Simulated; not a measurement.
```xyz
20
Lattice="3.8884 0.0000 0.0000 -1.9442 3.3675 0.0000 0.0000 0.0000 31.8621" Properties=species:S:1:pos:R:3 pbc="T T T"
Ga     0.0000     0.0000     0.0012
P      0.0000     0.0000     2.3969
Ga     0.0000     4.4900     3.1946
P      0.0000     4.4900     5.5767
Ga     0.0000     2.2450     6.3730
P      0.0000     2.2450     8.7567
Ga     0.0000     0.0000     9.5530
P      0.0000     0.0000    11.9356
Ga     0.0000     4.4900    12.7370
P      0.0000     4.4900    15.1327
Ga     0.0000     0.0000    15.9301
P      0.0000     0.0000    18.3111
Ga     0.0000     2.2450    19.1121
P      0.0000     2.2450    21.5064
Ga     0.0000     0.0000    22.3092
P      0.0000     0.0000    24.7031
Ga     0.0000     2.2450    25.5010
P      0.0000     2.2450    27.8834
Ga     0.0000     4.4900    28.6795
P      0.0000     4.4900    31.0619
```

The numbers are results of PBE (plane waves to 420 eV, PAW), not measurements. No spin–orbit coupling; PBE gaps are too small against experiment. Its k-point mesh 9×9×2, Fermi–Dirac width 0.01 eV.

### Question
Which polytype is this, and how does it compare with the cubic form?

### Answer
GaP 10H (hccchchhcc), stacking ACBACABABC, hexagonality 40 %, space group P3m1 (a stacking that need not occur in nature); +3.4 meV/atom against 3C, layer spacing over a = 0.8194 (ideal 0.8165).
